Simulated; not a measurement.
Consider a periodic stack without vacuum, BaF2 (1 1 1) on rock-salt PbTe (1 1 1) (film strained to the substrate, faces as cut): substrate slab Pb4Te4, film Ba4F8, surface cells [[0, 1], [-1, 0]] and [[0, -1], [1, 0]], film strained by +5.2 and +5.2 %, faces Te/Pb and F/F as cut (like faces can put a slab off its formula). Its start:

```
CELL_PARAMETERS angstrom
      4.64655     0.00000    -0.01159
     -2.32328     4.02403    -0.06520
      1.08940    -1.86085    30.38570
ATOMIC_POSITIONS crystal
  Pb 0.17752 0.82095 0.08672
  Pb 0.52141 0.54314 0.21603
  Pb 0.86756 0.29639 0.34439
  Pb 0.24750 0.09958 0.47361
  Te 0.50586 0.46286 0.03752
  Te 0.85076 0.18065 0.16476
  Te 0.19474 0.92753 0.29220
  Te 0.56856 0.72702 0.42019
  Ba 0.07152 0.60819 0.59121
  Ba 0.76234 0.03568 0.70760
  Ba 0.43627 0.43709 0.82371
  Ba 0.10718 0.82262 0.93620
  F  0.39107 0.24981 0.56350
  F  0.74048 0.95816 0.61586
  F  0.09258 0.68162 0.67456
  F  0.43211 0.38323 0.72651
  F  0.76792 0.08687 0.79193
  F  0.10389 0.78188 0.84536
  F  0.43823 0.47343 0.90660
  F  0.77554 0.16218 0.94911
```

The start was prepared with a machine-learned potential, and the result is one local minimum, with the in-plane cell held and forces under 0.04 eV/Å; the film can end far from its bulk form.

The numbers are results of PBE (plane waves to 420 eV, PAW), not measurements. Spin–orbit coupling is left out; the runs are not spin-polarised. Its k-point mesh 6×6×1, Fermi–Dirac width 0.05 eV.

### Question
Predict the relaxed interface.

### Answer
- interface area: 18.7 Å²
- period: 31.03 Å
- gaps between the outermost planes at the two interfaces: 2.75 and 2.98 Å
- Ba–Te contacts across the interfaces within 1.22 times the sum of covalent radii: 2, mean 4.27 Å
- Ba–Pb contacts across the interfaces within 1.22 times the sum of covalent radii: 1, mean 4.36 Å
- two interfaces: unlike, so that offsets are their mean
